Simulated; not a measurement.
Start of a relaxation of ZnO-ML on ZnO-ML (facing Zn atop O, held by symmetry; ZnO-ML a predicted or substrate-bound sheet, here free):

```yaml
crystal:
  lattice:
    - [3.27111, 0.00000, 0.00000]
    - [-1.63556, 2.83287, 0.00000]
    - [0.00000, 0.00000, 21.35000]
  atoms:
    - { symbol: Zn, position: [0.33333, 0.66667, 0.42155] }
    - { symbol: O, position: [0.66667, 0.33333, 0.42155] }
    - { symbol: Zn, position: [0.66667, 0.33333, 0.57845] }
    - { symbol: O, position: [0.00000, 0.00000, 0.57845] }
```

Method: PBE+D3(BJ) (plane waves to 420 eV, PAW). Spin–orbit coupling is left out. Its k-point mesh 12×12×1, Fermi–Dirac width 0.01 eV. A dipole correction is on.

Held fixed: the whole cell; free forces relaxed under 0.012 eV/Å.

What does it relax into, and how much energy is released?

The energy falls by 0.094 eV, and the end has space group P3m1, which the start had and the run cannot lower; the largest move of an atom within the cell is 0.384 Å (Zn3).

```yaml
crystal:
  lattice:
    - [3.27111, 0.00000, 0.00000]
    - [-1.63556, 2.83287, 0.00000]
    - [0.00000, 0.00000, 21.35000]
  atoms:
    - { symbol: Zn, position: [0.33333, 0.66667, 0.43886] }
    - { symbol: O, position: [0.66667, 0.33333, 0.43681] }
    - { symbol: Zn, position: [0.66667, 0.33333, 0.56046] }
    - { symbol: O, position: [0.00000, 0.00000, 0.56387] }
```
